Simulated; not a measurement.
## Elastic constant C11 of cubic perovskite LaAlO3 (cubic high-temperature phase) at several levels of theory

No measured value is used here.

```csv
level (code),value (GPa),cell (Å³/atom)
LDA,(withheld),10.45
PBE,(withheld),11.08
PBEsol,360,10.73
r²SCAN,362,10.86
HSE06,366,10.77
PBE0,366,10.78
```

Q: What belongs in the gaps?

A: 
- LDA, value (GPa): 387
- PBE, value (GPa): 327

LDA, PBE, PBEsol, r²SCAN, HSE06, PBE0: the relaxation could not lower the start's symmetry, so the cell can be a saddle point above a distorted one. Each level is taken at its own relaxed cell. Cutoffs differ between the levels. The program's density-functional and Hartree–Fock values are scalar-relativistic unless marked +SOC, with PAW data made under PBE.
